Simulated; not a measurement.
Start from Sb in the fcc (Cu type) structure (space group Fm-3m, No. 225; relaxed with 0.1 eV smearing).

```yaml
crystal:
  lattice:
    - [0.00000, 2.35715, 2.35715]
    - [2.35715, 0.00000, 2.35715]
    - [2.35715, 2.35715, 0.00000]
  atoms:
    - { symbol: Sb, position: [0.00000, 0.00000, 0.00000] }
```

Cartesian axes are those of the cell as printed.

Calculations: PBEsol, scalar-relativistic without spin-orbit coupling.

Before the change:

| Property | Result |
|---|---|
| Shortest interatomic distance | 3.334 Å |

One thing is altered: a pure shear with ε_yz = ε_zy = -0.0348; the atoms relax in the strained cell.

Question: How does this affect the shortest interatomic distance?

Answer: The shortest interatomic distance falls by 0.116 Å (3.334 Å → 3.218 Å).

Question: Estimate the effect on the energy relative to the base.

Answer: The energy grows by 1.5 meV/atom.

Question: What does the calculation give for the stress after the change?

Answer: The stress (xx, yy, zz, yz, xz, xy; compression positive) amounts to (-0.5, 0.7, 0.7, 0.2, 0.0, 0.0) GPa.

Stability against distortions was not tested. This is not the structure that Sb has at room temperature and ambient pressure.
